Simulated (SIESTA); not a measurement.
**How far to go with the k-point mesh: the (110) slab of Na (cut from a parent of space group no. 229; 4 atoms in the cell)**

```yaml
crystal:
  lattice:
    - [3.70771, 0.00000, 0.00000]
    - [-4.94362, 3.49567, 0.00000]
    - [0.00000, 0.00000, 23.08199]
  atoms:
    - { symbol: Na, position: [0.00000, 0.50000, 0.30327] }
    - { symbol: Na, position: [0.00000, 0.00000, 0.43442] }
    - { symbol: Na, position: [0.00000, 0.50000, 0.56558] }
    - { symbol: Na, position: [0.00000, 0.00000, 0.69673] }
```

Level of theory: GGA PBE, numerical atomic orbitals DZP, PseudoDojo PBE standard norm-conserving potentials (rewritten from UPF to PSML) (SIESTA).

Base settings: XC.functional = GGA; XC.authors = PBE; potentials = PseudoDojo PBE standard; PAO.BasisSize = DZP; PAO.EnergyShift = 0.01 Ry; MeshCutoff = 350 Ry; kgrid.MonkhorstPack = 14 14 1; OccupationFunction = FD; ElectronicTemperature = 0.1 eV; MaxSCFIterations = 150.

Only quantities that move along the ladder and can be compared are tabulated.

The starting cell has typed, rounded lattice constants, without a prior relaxation at this level. The slab is cut from that crystal, and its faces are unrelaxed. Its lattice was rescaled by up to half a per cent. Values carry the incompleteness of an atom-centred basis.

Steps (kgrid.MonkhorstPack): 3 3 1; 4 4 1; 5 5 1; 6 6 1; 7 7 1; 8 8 1; 9 9 1; 11 11 1; 13 13 1; 14 14 1; 15 15 1; 18 18 1; 21 21 1; 24 24 1; 29 29 1; 33 33 1; 39 39 1.

Question: What is the coarsest kgrid.MonkhorstPack that holds the forces within 0.01 eV/Å of the last step, with all finer ones?

Answer: 8 8 1; the step before is off by 0.019 eV/Å.

Question: What is the coarsest kgrid.MonkhorstPack that holds the free energy within 5 meV/atom of the last step, with all finer ones?

Answer: 7 7 1; the step before is off by 6.2 meV/atom.

| kgrid.MonkhorstPack | free energy less the last step's (meV/atom) | largest difference of a force vector from the last step's (eV/Å) |
|---|---|---|
| 3 3 1 | -60.78 | 0.100 |
| 4 4 1 | 19.73 | 0.067 |
| 5 5 1 | -5.68 | 0.032 |
| 6 6 1 | 6.24 | 0.025 |
| 7 7 1 | -3.61 | 0.019 |
| 8 8 1 | 2.46 | 0.001 |
| 9 9 1 | -1.33 | 0.001 |
| 11 11 1 | 0.24 | 0.004 |
| 13 13 1 | 0.45 | 0.005 |
| 14 14 1 | -0.25 | 0.003 |
| 15 15 1 | 0.22 | 0.002 |
| 18 18 1 | -0.13 | 0.001 |
| 21 21 1 | 0.07 | 0.001 |
| 24 24 1 | -0.03 | 0.000 |
| 29 29 1 | 0.01 | 0.000 |
| 33 33 1 | 0.00 | 0.000 |
| 39 39 1 | 0.00 | 0.000 |
